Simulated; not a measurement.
## A computed series for MgSe: pressure series

Consider MgSe in the rock salt structure (space group Fm-3m, No. 225).

```yaml
crystal:
  lattice:
    - [0.00000, 2.69565, 2.69565]
    - [2.69565, 0.00000, 2.69565]
    - [2.69565, 2.69565, 0.00000]
  atoms:
    - { symbol: Mg, position: [0.00000, 0.00000, 0.00000] }
    - { symbol: Se, position: [0.50000, 0.50000, 0.50000] }
```

Cell and atoms are relaxed at each pressure.

Calculations: LDA, no spin-orbit coupling.

Notes on the quantities. hole mass: degenerate bands, along [100].

| case | shortest interatomic distance | hole mass | width of the top valence band |
|---|---|---|---|
| base | 2.696 Å | 0.16, 0.75, 0.75 mₑ (at Γ) | 2.68 eV |
| pressure −2 GPa | 2.724 Å | 0.15, 0.78, 0.78 mₑ (at Γ) | 2.59 eV |
| pressure −1 GPa | 2.709 Å | 0.16, 0.77, 0.77 mₑ (at Γ) | 2.64 eV |
| pressure 0.9 GPa | 2.684 Å | 0.16, 0.74, 0.74 mₑ (at Γ) | 2.72 eV |
| pressure 2.1 GPa | 2.670 Å | 0.17, 0.73, 0.73 mₑ (at Γ) | 2.77 eV |
| pressure 4.5 GPa | 2.644 Å | 0.17, 0.71, 0.71 mₑ (at Γ) | 2.87 eV |
| pressure 9 GPa | 2.603 Å | 0.18, 0.67, 0.67 mₑ (at Γ) | 3.03 eV |
| pressure 15 GPa | 2.558 Å | 0.19, 0.63, 0.63 mₑ (at Γ) | 3.22 eV |
| pressure 22.5 GPa | 2.513 Å | 0.20, 0.59, 0.59 mₑ (at Γ) | 3.42 eV |
| pressure 30 GPa | 2.475 Å | 0.21, 0.56, 0.56 mₑ (at Γ) | 3.61 eV |

The levels and masses belong to the bands next to the band gap. Load acts through the strain it causes; cell and atoms are relaxed under it. Effective masses come from finite differences of ±0.01 Å⁻¹. No phonon test of stability was made. Competing high-pressure phases were not computed.
